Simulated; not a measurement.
# Response to strain in Be2C

The reference is Be₂C (space group Fm-3m, No. 225; a = 4.311 Å). Axes: x, y, z lie along the cube axes.

Strains are applied to the cell and any free atomic positions relax; under biaxial strain the out-of-plane vector relaxes too.

Computed with PBEsol, PAW, 420 eV (no SOC).

| biaxial strain, plane normal [001], relaxed out of plane (%) | out-of-plane strain (%) |
|---|---|
| -3 | 0.24 |
| -2.5 | 0.19 |
| -2 | 0.15 |
| -1.5 | 0.11 |
| -1 | 0.07 |
| -0.5 | ? |
| 0 | 0.00 |

Task: Fit ε⊥ = −νε + γε² (strains in %) to the rows shown and predict the withheld row.

Result: Least squares on the printed values gives ν = 0.07 (the biaxial Poisson response) and γ = 0.005 (largest residual 0.00 %); this predicts 0.03 %, and the run gives 0.04 %, in agreement.

Whether these cells are dynamically stable was not tested.
